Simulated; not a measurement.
Consider the following.

Host crystal: rock-salt TiN, a metal or without a clear band gap (PBE).

End structure of H on the 1x1 (100) surface of rock-salt TiN (cut with top plane N + Ti), one in a 1x1 cell, started at the site 'bridge N-Ti (span 2.1 Å)':

```xyz
9
Lattice="3.0030 0.0000 0.0000 0.0000 3.0030 0.0000 0.0000 0.0000 25.5000" Properties=species:S:1:pos:R:3 pbc="T T T"
N      0.0000     0.0000     9.5196
Ti     1.5015     1.5015     9.6874
N      1.5015     1.5015    11.6639
Ti     0.0000     0.0000    11.7209
N     -0.0112    -0.0112    13.8496
Ti     1.4852     1.4852    13.8156
N      1.4990     1.4990    15.9031
Ti    -0.0429    -0.0429    16.0815
H      0.3029     0.3029    17.7283
```

Set-up: 9 atoms, 6.5 Å thick at the start under the adsorbate (thin: gaps and levels are the slab's own); mesh 10x10x1; 0.1 eV smearing; dipole correction on; 4 atoms held, the rest relaxed; held to the start's symmetry, so lower structures may exist; no spin, no spin-orbit, no U, no dispersion correction. At the end it is bonded to Ti. In PBE it is, or lies within 0.03 eV of, the lowest of the starts that converged.

A negative adsorption energy means that the adsorbate is more stable on the surface than in its reference.

**Question.** Give the adsorption energy against ½ H2(g) at the level PBE run with an electronic-structure code.

**Answer.** 0.75 eV

**Question.** What is the computed change of the work function (PBE)?

**Answer.** 3.83 eV

**Question.** What is the computed change of the step from the bottom to the top vacuum level, against the clean slab (PBE)?

**Answer.** 3.72 eV

**Question.** Estimate the work function of the top face that PBE returns for this input.

**Answer.** 6.65 eV
